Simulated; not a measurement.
Base system: SiC (space group P6_3mc, No. 186; a = 3.0950 Å, c = 15.1865 Å).

Computed with DFT with PBE, PAW potentials and a 420 eV plane-wave cutoff, without spin-orbit coupling, earlier PAW set.

Before the change:

```
Quantity            Value
---------------  --------
Volume per atom  10.50 Å³
c/a ratio           4.907
```

Now apply this change: Ti takes the place of Si on all its sites, then cell and atoms are relaxed.

Tabulated Pauling electronegativity and covalent radius: Si 1.90, 1.11 Å; Ti 1.54, 1.60 Å.

Task: What happens to the volume per atom?

Result: The volume per atom goes up by 2.56 Å³ (10.50 Å³ → 13.06 Å³).

Task: Predict the new c/a ratio.

Result: The c/a ratio falls by 0.359 (4.907 → 4.548).

Stability against distortions was not tested. As relaxed here, TiC is a hypothetical phase, not in the database extracts checked. All final runs are without spin polarisation.
